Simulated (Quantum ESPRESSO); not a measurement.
# Worked example: self-consistent single point of MgTi (C2, 6 atoms in the cell) in Quantum ESPRESSO

Level of theory: LDA (PZ), GBRV 1.5 ultrasoft (LDA) pseudopotentials (plane waves; Quantum ESPRESSO 7.5).

This input was run:

```fortran
&CONTROL
   calculation = 'scf',
   prefix = 'scf',
   outdir = './out',
   pseudo_dir = './',
   tprnfor = .true.,
   tstress = .true.,
/
&SYSTEM
   ibrav = 0,
   nat = 6,
   ntyp = 3,
   ecutwfc = 50,
   ecutrho = 400,
   occupations = 'smearing',
   smearing = 'gauss',
   degauss = 0.0073499,
   nspin = 2,
   starting_magnetization(2) = 0.083,
/
&ELECTRONS
   conv_thr = 1.0e-11,
   mixing_beta = 0.3,
/
ATOMIC_SPECIES
Mg    24.3050  mg_lda_v1.4.uspp.F.UPF
Ti1   47.8670  ti_lda_v1.4.uspp.F.UPF
Ti2   47.8670  ti_lda_v1.4.uspp.F.UPF
ATOMIC_POSITIONS {crystal}
Mg    0.664700000    0.335300000    0.000000000
Mg    0.837520000    0.835720000    0.503630000
Mg    0.164280000    0.162480000    0.496370000
Ti1   0.341410000    0.005510000    0.007070000
Ti1   0.994490000    0.658590000    0.992930000
Ti2   0.497590000    0.502410000    0.500000000
K_POINTS {automatic}
6 6 5  0 0 0
CELL_PARAMETERS {angstrom}
   4.466427000    -2.554604000     0.000000000
   4.466427000     2.554604000     0.000000000
  -3.289777000     0.000000000     4.749128000
```

Output, abridged:

```
     Message from routine setup:
     using ibrav=0 with symmetry is DISCOURAGED, use correct ibrav instead
     G-vector sticks info
     --------------------
     sticks:   dense  smooth     PW     G-vecs:    dense   smooth      PW
     Sum        2587    1285    379                98773    34983    5661

     bravais-lattice index     =            0
     lattice parameter (alat)  =       9.7234  a.u.
     unit-cell volume          =     731.3484 (a.u.)^3
     number of atoms/cell      =            6
     number of atomic types    =            3
     number of electrons       =        66.00
     number of Kohn-Sham states=           40
     kinetic-energy cutoff     =      50.0000  Ry
     charge density cutoff     =     400.0000  Ry
     scf convergence threshold =      1.0E-11
     mixing beta               =       0.3000
     number of iterations used =            8  plain     mixing
     Exchange-correlation=  SLA  PZ   NOGX NOGC
                           (   1   1   0   0   0   0   0)

     crystal axes: (cart. coord. in units of alat)
               a(1) = (   0.868045  -0.496485   0.000000 )
               a(2) = (   0.868045   0.496485   0.000000 )
               a(3) = (  -0.639365   0.000000   0.922988 )

     reciprocal axes: (cart. coord. in units 2 pi/alat)
               b(1) = (  0.576007 -1.007080  0.399007 )
               b(2) = (  0.576007  1.007080  0.399007 )
               b(3) = ( -0.000000  0.000000  1.083438 )

     ./mg_lda_v1.4.uspp.F.UPF
     Pseudo is Ultrasoft, Zval = 10.0
     Using radial grid of  821 points,  7 beta functions with:
     Q(r) pseudized with  8 coefficients,  rinner =    1.200   1.200   1.200
                                                       1.200   1.200

     ./ti_lda_v1.4.uspp.F.UPF
     Pseudo is Ultrasoft + core correction, Zval = 12.0
     Using radial grid of  851 points,  6 beta functions with:
     Q(r) pseudized with  6 coefficients,  rinner =    1.000   1.000   1.000
                                                       1.000   1.000

     ./ti_lda_v1.4.uspp.F.UPF
     Pseudo is Ultrasoft + core correction, Zval = 12.0
     Using radial grid of  851 points,  6 beta functions with:
     Q(r) pseudized with  6 coefficients,  rinner =    1.000   1.000   1.000
                                                       1.000   1.000

     atomic species   valence    mass     pseudopotential
     Mg               10.00    24.30500     Mg( 1.00)
     Ti1              12.00    47.86700     Ti( 1.00)
     Ti2              12.00    47.86700     Ti( 1.00)

     Starting magnetic structure
     atomic species   magnetization
     Mg              0.000
     Ti1             0.083
     Ti2             0.000

      2 Sym. Ops. (no inversion) found

   Cartesian axes

     site n.     atom                  positions (alat units)
         1        Mg     tau(   1) = (   0.8680455  -0.1635420   0.0000000  )
         2        Mg     tau(   2) = (   1.1304452  -0.0008937   0.4648445  )
         3        Mg     tau(   3) = (  -0.0337189  -0.0008937   0.4581436  )
         4        Ti1    tau(   4) = (   0.2966220  -0.1667692   0.0065255  )
         5        Ti1    tau(   5) = (   0.8001042  -0.1667692   0.9164626  )
         6        Ti2    tau(   6) = (   0.5483631   0.0023931   0.4614941  )

     number of k points=    55  Gaussian smearing, width (Ry)=  0.0073
                       cart. coord. in units 2pi/alat
        k(    1) = (   0.0000000   0.0000000   0.0000000), wk =   0.0055556
        k(    2) = (   0.0000000   0.0000000   0.2166875), wk =   0.0111111
        k(    3) = (   0.0000000   0.0000000   0.4333750), wk =   0.0111111
   [... 52 lines left out ...]

     Dense  grid:    98773 G-vectors     FFT dimensions: (  64,  64,  72)

     Smooth grid:    34983 G-vectors     FFT dimensions: (  45,  45,  50)

     Initial potential from superposition of free atoms

     starting charge      62.0993, renormalised to      66.0000

     negative rho (up, down):  1.234E-03 1.083E-03

     Self-consistent Calculation

     iteration #  1     ecut=    50.00 Ry     beta= 0.30
     Davidson diagonalization with overlap
     ethr =  1.00E-02,  avg # of iterations =  4.0

     negative rho (up, down):  8.067E-04 9.489E-04

     total energy              =    -732.64476769 Ry
     estimated scf accuracy    <       3.23610266 Ry

     total magnetization       =     1.30 Bohr mag/cell
     absolute magnetization    =     1.56 Bohr mag/cell

     iteration #  2     ecut=    50.00 Ry     beta= 0.30
     Davidson diagonalization with overlap
     ethr =  4.90E-03,  avg # of iterations =  3.7

     negative rho (up, down):  8.008E-04 9.967E-04

     total energy              =    -732.38375593 Ry
     estimated scf accuracy    <       4.37972042 Ry

     total magnetization       =     0.38 Bohr mag/cell
     absolute magnetization    =     0.68 Bohr mag/cell

     iteration #  3     ecut=    50.00 Ry     beta= 0.30
     Davidson diagonalization with overlap
     ethr =  4.90E-03,  avg # of iterations =  2.1

     negative rho (up, down):  6.846E-04 9.786E-04

     total energy              =    -732.77669217 Ry
     estimated scf accuracy    <       1.85674854 Ry

     total magnetization       =     1.23 Bohr mag/cell
     absolute magnetization    =     1.28 Bohr mag/cell

   [... 21 blocks of this kind left out ...]

     iteration # 25     ecut=    50.00 Ry     beta= 0.30
     Davidson diagonalization with overlap
     ethr =  2.36E-13,  avg # of iterations =  5.3

     negative rho (up, down):  5.179E-04 5.179E-04

     total energy              =    -732.79768384 Ry
     estimated scf accuracy    <          3.7E-11 Ry

     total magnetization       =     0.00 Bohr mag/cell
     absolute magnetization    =     0.00 Bohr mag/cell

     iteration # 26     ecut=    50.00 Ry     beta= 0.30
     Davidson diagonalization with overlap
     ethr =  1.00E-13,  avg # of iterations =  1.8

     negative rho (up, down):  5.179E-04 5.179E-04

     Magnetic moment per site  (integrated on atomic sphere of radius R)
     atom   1 (R=0.230)  charge=  8.9907  magn=  0.0000
     atom   2 (R=0.230)  charge=  8.9803  magn=  0.0000
     atom   3 (R=0.230)  charge=  8.9803  magn=  0.0000
     atom   4 (R=0.226)  charge= 10.3593  magn=  0.0000
     atom   5 (R=0.226)  charge= 10.3593  magn=  0.0000
     atom   6 (R=0.226)  charge= 10.3652  magn= -0.0000

     End of self-consistent calculation

     Number of k-points >= 100: set verbosity='high' to print the bands.

     the Fermi energy is     9.4929 ev

!    total energy              =    -732.79768384 Ry
     estimated scf accuracy    <          3.9E-12 Ry
     smearing contrib. (-TS)   =      -0.00283296 Ry
     internal energy E=F+TS    =    -732.79485088 Ry

     The total energy is F=E-TS. E is the sum of the following terms:
     one-electron contribution =    -422.81128385 Ry
     hartree contribution      =     217.20236234 Ry
     xc contribution           =    -102.96390867 Ry
     ewald contribution        =    -424.22202070 Ry

     total magnetization       =     0.00 Bohr mag/cell
     absolute magnetization    =     0.00 Bohr mag/cell

     convergence has been achieved in  26 iterations

     negative rho (up, down):  5.179E-04 5.179E-04

     Forces acting on atoms (cartesian axes, Ry/au):

     atom    1 type  1   force =     0.00000000   -0.00174120    0.00000000
     atom    2 type  1   force =     0.00053709    0.00039006    0.00187099
     atom    3 type  1   force =    -0.00053709    0.00039006   -0.00187099
     atom    4 type  2   force =    -0.00126645   -0.00037015    0.00007437
     atom    5 type  2   force =     0.00126645   -0.00037015   -0.00007437
     atom    6 type  3   force =     0.00000000    0.00170138    0.00000000

     Total force =     0.004160     Total SCF correction =     0.000002

     negative rho (up, down):  5.179E-04 5.179E-04
          total   stress  (Ry/bohr**3)                   (kbar)     P=       -9.54
  -0.00000583   0.00000000  -0.00003504           -0.86        0.00       -5.15
   0.00000000  -0.00003153   0.00000000            0.00       -4.64        0.00
  -0.00003504   0.00000000  -0.00015719           -5.15        0.00      -23.12

   JOB DONE.
```

The run converged in 26 iterations.

The starting cell comes from a database of computed structures (which also holds hypothetical and non-ambient phases and stackings), without a prior relaxation at this level. Its lattice was rescaled by a random factor within 2.5 % of one. The starting moments vanished: the run ended non-magnetic.

Cost on one core of a shared machine: roughly 30 min.
